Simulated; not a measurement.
Input and output of a self-consistent single point for YCu5 (P6mm, 6 atoms in the cell) (unnamed code).

Method of the run: LDA (PW92), default PAW files made with PBE (plane waves; the unnamed code).

The change in words: lattice scaled by 0.98; kpoints.mp_grid.grid: 8 8 8 → 6 6 6; scf.occupations.width: 0.1 eV → 0.05 eV. Reference geometry:
```xyz
6
Lattice="4.9877 0.0000 0.0000 -2.4938 4.3195 0.0000 0.0000 0.0000 4.0214" Properties=species:S:1:pos:R:3 pbc="T T T"
Y      0.0000     0.0000     0.0500
Cu     0.0000     2.8796     0.0000
Cu     2.4938     1.4398     0.0000
Cu     2.4938     0.0000     2.0107
Cu     1.2469     2.1597     2.0107
Cu    -1.2469     2.1597     2.0107
```

Reference input (self-consistent single point, DFT, LDA (PW92), plane waves, default PAW files made with PBE): basis.ecutwfc = 420 eV; kpoints.mp_grid.grid = 8 8 8; hamiltonian.xc = lda; hamiltonian.pseudopotentials = {kind: paw} (the program's default PAW files); scf.occupations.method = fermi_dirac; scf.occupations.width = 0.1 eV. This run's input differs from it in these lines:

Unnamed-code input:
```diff
@@ -2,12 +2,12 @@
   lattice:
-    - [4.987692, 0.000000, 0.000000]
-    - [-2.493846, 4.319468, 0.000000]
-    - [0.000000, 0.000000, 4.021419]
+    - [4.887938, 0.000000, 0.000000]
+    - [-2.443969, 4.233079, 0.000000]
+    - [0.000000, 0.000000, 3.940991]
   atoms:
-    - { symbol: Y, position_ang: [0.000000, 0.000000, 0.049998] }
-    - { symbol: Cu, position_ang: [-0.000002, 2.879647, 0.000000] }
-    - { symbol: Cu, position_ang: [2.493848, 1.439821, 0.000000] }
-    - { symbol: Cu, position_ang: [2.493846, 0.000000, 2.010709] }
-    - { symbol: Cu, position_ang: [1.246923, 2.159734, 2.010709] }
-    - { symbol: Cu, position_ang: [-1.246923, 2.159734, 2.010709] }
+    - { symbol: Y, position_ang: [0.000000, 0.000000, 0.048998] }
+    - { symbol: Cu, position_ang: [-0.000002, 2.822054, 0.000000] }
+    - { symbol: Cu, position_ang: [2.443971, 1.411025, 0.000000] }
+    - { symbol: Cu, position_ang: [2.443969, 0.000000, 1.970495] }
+    - { symbol: Cu, position_ang: [1.221985, 2.116540, 1.970495] }
+    - { symbol: Cu, position_ang: [-1.221985, 2.116540, 1.970495] }
 basis:
@@ -16,3 +16,3 @@
   mp_grid:
-    grid: [8, 8, 8]
+    grid: [6, 6, 6]
 hamiltonian:
@@ -24,3 +24,3 @@
     method: fermi_dirac
-    width: 0.1
+    width: 0.05
 output:
```

Output, abridged:

```
SCF iter   1: F=—  HF=-36525.349059 eV  |F-HF|=—  |Δ(HF+E_count)|=         —  Δρ=1.79e-2  dr2=1.24e-1  ethr=1.77e-3  ⟨swp⟩=5.6  Hψ=5553  notcnv=0  defer=12
all-band conjugate gradients solve this SCF's bands
preconditioner: auto → Kerker (q_TF=auto, 2.850 Å⁻¹)
SCF iter   2: F=—  HF=-36525.320139 eV  |F-HF|=—  |Δ(HF+E_count)|=   2.89e-2  Δρ=3.13e-3  dr2=1.36e-2  ethr=1.17e-4  ⟨swp⟩=2.0  Hψ=3060  notcnv=0  defer=90
   [... lines left out ...]
SCF iter   5: F=—  HF=-36525.315670 eV  |F-HF|=—  |Δ(HF+E_count)|=   1.85e-4  Δρ=1.91e-4  dr2=4.07e-5  ethr=7.25e-7  ⟨swp⟩=2.0  Hψ=2502  notcnv=0  defer=90
SCF iter   6: F=—  HF=-36525.315693 eV  |F-HF|=—  |Δ(HF+E_count)|=   2.26e-5  Δρ=1.73e-4  dr2=1.31e-5  ethr=3.84e-8  ⟨swp⟩=2.0  Hψ=2692  notcnv=0  defer=90
SCF iter   7: F=—  HF=-36525.315693 eV  |F-HF|=—  |Δ(HF+E_count)|=   5.18e-9  Δρ=4.37e-5  dr2=1.40e-6  ethr=1.24e-8  ⟨swp⟩=2.0  Hψ=2454  notcnv=0  defer=90
SCF iter   8: F=-36525.315693 eV  HF=-36525.315693 eV  |F-HF|=8.88e-8  |Δ(HF+E_count)|=   3.04e-7  Δρ=1.02e-5  dr2=9.78e-8  ethr=9.43e-11  ⟨swp⟩=7.4  Hψ=8579  notcnv=0
SCF 1 converged in 8 iterations: F = -36525.315693 eV  dr2 = 9.78e-8
Free energy (F): -36525.315693 eV
Internal energy: -36525.282931 eV  (E = F + TS)
E sigma→0 (E₀):  -36525.299312 eV
Entropy (-TS):   -0.032762 eV (-5.460 meV/atom)
Fermi energy:    16.076772 eV
--- Forces (eV/Å), atoms counted from 1 ---
  atom   1  Y      0.00000000     0.00000000    -0.06422386
  atom   2  Cu     0.00000000    -0.00000000    -0.03543790
  atom   3  Cu     0.00000000     0.00000000    -0.03543790
  atom   4  Cu     0.00000000     0.00000000     0.04503974
  atom   5  Cu     0.00000000     0.00000000     0.04503974
  atom   6  Cu    -0.00000000     0.00000000     0.04503974
--- Stress (GPa, compression-positive) ---
        1.841250      -0.000000       0.000000
       -0.000000       1.841250      -0.000000
       -0.000000      -0.000000       1.928957
  P = ⅓ Tr σ = 1.8705 GPa (18.705 kbar)
  The stress holds the Pulay correction. Without it, at fixed plane waves, as pw.x and ABINIT print it: P = 1.7929 GPa
```

The run converged in 8 iterations. Against the reference run the free energy stays within 1 meV/atom, but only because the narrower smearing, with its smaller entropy term, offsets the change from the other settings: the energy extrapolated to zero smearing falls from -36525.261 to -36525.299 eV. The pressure goes from -6.12 to 1.87 GPa and the largest force goes from 0.042 to 0.064 eV/Å.

The starting cell comes from a database of computed structures (which also holds hypothetical and non-ambient phases and stackings), without a prior relaxation at this level. Its lattice was rescaled by up to half a per cent. One atom was moved a little off its site on purpose. For this run, on top of that: lattice scaled by 0.98. Spin polarisation is off. The unnamed code's pressure includes its estimate of the finite-basis (Pulay) stress.
